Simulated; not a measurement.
Take GaCuSe₂ in the chalcopyrite structure (space group I-42d, No. 122; a = 5.672 Å, c = 11.263 Å) as the base.

(Cell as relaxed with PBE.)

Levels (PAW): PBE (420 eV, no spin-orbit coupling); r2SCAN (500 eV, no spin-orbit coupling).

Each level relaxes its own structure.

```csv
base,PBE,r2SCAN
volume per atom,22.64 Å³,21.82 Å³
lattice parameter a,5.672 Å,5.608 Å
band gap,zero,0.57 eV
```

One thing is altered: every lattice vector is shortened by 3.63 %; the atoms relax in the strained cell.

```csv
quantity,PBE,r2SCAN
energy relative to the base (free energy F),+58 meV/atom,…
"valence-band top at Γ (three highest levels, from the VBM)","0.00, -0.10, -0.10 eV",…
hole mass,"0.061 mₑ along c, 0.56 mₑ across (at Γ)",…
```

Task: What does r2SCAN give?

Result: 
- energy relative to the base (free energy F), r2SCAN: +65 meV/atom
- valence-band top at Γ (three highest levels, from the VBM), r2SCAN: 0.00, -0.11, -0.11 eV
- hole mass, r2SCAN: 0.13 mₑ along c, 0.53 mₑ across (at Γ)

PBE's energy relative to the base lies 6.7 meV/atom below r2SCAN's. Neither level is exact; r2SCAN is the comparison here, not a measurement.

Effective masses come from finite differences of ±0.01 Å⁻¹. Whether these cells are dynamically stable was not tested. The final runs are not spin-polarised. A zero or small gap of GaCuSe2 can be the functional's error rather than a property of the material.
